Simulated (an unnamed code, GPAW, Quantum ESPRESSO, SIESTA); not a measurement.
## ZrNi2P2 (I4/mmm, 5 atoms in the cell) computed with different codes at matched settings

Self-consistent single point, at a second geometry (lattice scaled by 0.98). First geometry:

```
Zr(NiP)2
1.0
   -1.88834     1.88834     4.87944
    1.88834    -1.88834     4.87944
    1.88834     1.88834    -4.87944
Zr Ni P
1 2 2
Direct
  0.00000   0.00000   0.00000
  0.25000   0.75000   0.50000
  0.75000   0.25000   0.50000
  0.61774   0.61774   0.00000
  0.38226   0.38226   0.00000
```

Shared settings, as the unnamed code writes them: kpoints.mp_grid.grid = 8 8 8; scf.occupations.method = gaussian; scf.occupations.width = 0.02 Ry. Potentials and cutoffs stand in the table.

| code | model | ΔF from the first geometry (meV/atom) | pressure (GPa) | largest force (eV/Å) | cutoff |
|---|---|---|---|---|---|
| unnamed code | LDA (PW92), PAW files made with PBE | -74.4 | -10.09 | 0.466 | default |
| SIESTA | LDA PW92, numerical atomic orbitals TZP, PseudoDojo LDA standard norm-conserving potentials (rewritten from UPF to PSML) | -84.7 | -12.06 | 0.663 | grid 300 Ry |
| Quantum ESPRESSO | LDA (PZ), PSlibrary PAW (LDA) pseudopotentials | -72.1 | -9.72 | 0.433 | 55 Ry |
| GPAW | LDA (Perdew-Wang 92), GPAW PAW datasets LDA (gpaw-data 1.0.1) | -70.7 | -9.24 | 0.368 | 800 eV |

On the unnamed code's run: spin polarisation is off, so a magnetic state, if there is one, cannot be reached.

The spread over the programs that give each value: ΔF from the first geometry within 14.0 meV/atom; pressure within 2.82 GPa; largest force within 0.295 eV/Å.

SIESTA uses small atom-centred bases, whose incompleteness enters pressures, forces and empty levels differently from a plane-wave cutoff. The unnamed code's pressure is given at a fixed set of plane waves, as the other plane-wave codes print theirs; with its correction for the finite basis it is -10.05 GPa. The same LDA comes in different parametrisations, which differ slightly. In the pressure, SIESTA (by 2.34) lies more than 1 GPa from the median of the plane-wave programs. In the largest force, SIESTA (by 0.230) lies more than 0.08 eV/Å from the median of the plane-wave programs.

The starting cell comes from a database of computed structures (which also holds hypothetical and non-ambient phases and stackings), without a prior relaxation at this level. Its lattice was rescaled by a random factor within 2.5 % of one. For this run, on top of that: lattice scaled by 0.98.

Left out of this page: Elk and FLEUR (not drawn, or without a comparable value).

Keys are those of the unnamed code.
